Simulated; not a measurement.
A structure of rock-salt LiF (0 0 1) on silicon (0 0 1) (film strained to the substrate, faces as cut) off equilibrium:

```xyz
36
Lattice="3.8679 0.0000 -0.0148 0.0000 3.8679 0.0041 0.8506 -1.2581 32.0502" Properties=species:S:1:pos:R:3 pbc="T T T"
Si     3.7584     0.0068     3.1457
Si     1.8188    -0.1004     1.8421
Si     1.8389     1.9449     5.8572
Si     3.7679     1.9407     4.4883
Si     3.7819     0.0103     8.5594
Si     1.8432     0.0105     7.2051
Si     1.8552     1.9390    11.2928
Si     3.7841     1.9429     9.9238
Si     3.7990    -0.0018    13.9893
Si     1.8602     0.0028    12.6392
Si     1.8728     1.7879    16.6456
Si     3.8023     1.9256    15.3340
F      3.4684     1.0098    21.9756
F      1.5356     2.9424    21.9896
F      1.5267     1.0099    19.8498
F      3.4642     2.9487    19.8410
F      3.4829     1.0010    26.3434
F      1.5492    -0.9327    26.3518
F      1.5410     1.0047    24.1357
F      3.4752    -0.9292    24.1631
F      3.5013     0.9951    30.6436
F      1.5632    -0.9343    30.6510
F      1.5564     0.9994    28.5038
F      3.4896    -0.9356    28.5253
Li     1.5346     1.0082    22.0096
Li     3.4696     2.9441    21.9515
Li     3.4593     1.0185    19.8062
Li     1.5317     2.9439    19.8099
Li     1.5492     1.0012    26.3935
Li     3.4830    -0.9329    26.2857
Li     3.4749     1.0049    24.1615
Li     1.5411    -0.9293    24.1662
Li     1.5702     1.0013    30.7075
Li     3.4981    -0.9393    30.6633
Li     3.4906     0.9980    28.5071
Li     1.5554    -0.9346    28.5383
```

These are PBE (plane waves to 420 eV, PAW) values and carry that method's errors. Scalar-relativistic, without spin–orbit coupling; the runs are not spin-polarised. Its k-point mesh 6×6×1, Fermi–Dirac width 0.05 eV.

What forces act on the atoms (eV/Å, in the order given), and what is the pressure?


```csv
atom,Fx,Fy,Fz
Si1,0.009,0.146,0.010
Si2,-0.010,-0.113,-0.140
Si3,0.003,0.029,-0.123
Si4,-0.007,-0.052,0.167
Si5,0.000,0.003,0.003
Si6,-0.004,-0.011,0.105
Si7,0.000,-0.005,-0.121
Si8,0.003,0.000,-0.005
Si9,0.003,-0.092,-0.120
Si10,-0.001,0.022,0.105
Si11,0.011,-0.091,0.116
Si12,-0.003,0.167,-0.019
F13,0.001,-0.002,-0.004
F14,-0.002,0.002,-0.012
F15,-0.011,0.017,-0.330
F16,-0.001,-0.014,-0.373
F17,0.001,0.001,-0.064
F18,-0.002,0.001,-0.082
F19,0.001,0.000,0.069
F20,0.001,0.001,0.058
F21,0.017,0.005,0.336
F22,-0.010,-0.005,0.359
F23,0.001,-0.001,0.010
F24,0.003,0.001,-0.003
Li25,0.000,0.002,0.026
Li26,-0.001,-0.002,0.055
Li27,0.010,-0.033,0.412
Li28,-0.010,0.026,0.404
Li29,0.000,0.001,0.011
Li30,-0.001,0.001,0.066
Li31,0.001,0.000,-0.035
Li32,0.001,0.000,-0.036
Li33,-0.008,-0.015,-0.375
Li34,0.000,0.011,-0.393
Li35,0.000,0.002,-0.016
Li36,0.002,0.001,-0.062
```

Pressure: 1.47 GPa.
